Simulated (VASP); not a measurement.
# Ge: shear stress against shear

Ge (diamond, Fd-3m, 23.747 Å³/atom and stress up to 0.22 GPa in the relaxed cell, cube axes along x, y and z) under an engineering shear γ in the xy plane. PBE in VASP (plane waves, PAW), 480 eV, 10×10×10 Γ-centred mesh, Methfessel-Paxton smearing 0.10 eV; ions are relaxed, or left where forces stay under 0.02 eV/Å, within the symmetry of each cell. Stress is positive for a compressed cell.

Here s stands for strain and y for shear stress.

| strain (%) | shear stress (GPa) |
|---|---|
| 0.00 | 0.00 |
| 0.50 | -0.27 |
| 1.00 | -0.53 |
| 1.50 | -0.81 |
| 3.00 | ? |

Fit y of the 4 rows that show it with a straight line. Means: s 0.75000, y -0.403. About the means, the sum of products is -0.67250 and the sum of squares of s is 1.2500; the slope is their ratio. Least squares gives y = 0.001 - 0.5380·s. Residuals (row less fit): -0.001, -0.002, 0.007, -0.004; standard error 0.006 (degrees of freedom: 2). The slope gives the elastic constant C44 = 53.8 ± 0.5 GPa (± standard error of the fit, which holds the terms cut off).

Question: Estimate the missing y (s = 3.00); what did the run itself give?

Answer: y = 0.001 - 0.5380 × 3.0 = -1.613 GPa. The calculation gives -1.56 GPa, 0.053 GPa above the prediction (3.4 % of the range of y in the table). The row lies outside the fitted rows, so this is an extrapolation. The scatter of the fitted rows lies at the last printed digit.

A polynomial of degree 3 through the 6 other runs of the series gives -1.56 there, so most of the miss follows a trend in these runs that the straight line leaves out. This level leaves no gap over 0.05 eV at strain 0.00, 0.50, 1.00, 1.50, 3.00 %. Occupations near Γ can therefore shift with strain, and on a single k-mesh and smearing this can bend the curve too. The miss is thus no proof of elastic nonlinearity; denser meshes and narrower smearing would have to confirm it. Rows are the converged runs of the series near zero and its far end, less any whose ions stayed unrelaxed beside relaxed ones; series whose fitted rows scatter by over a few per cent of the range, as at a crossing or softening among them, aren't shown in this form. Most that stay on the fit to the last digits aren't either.
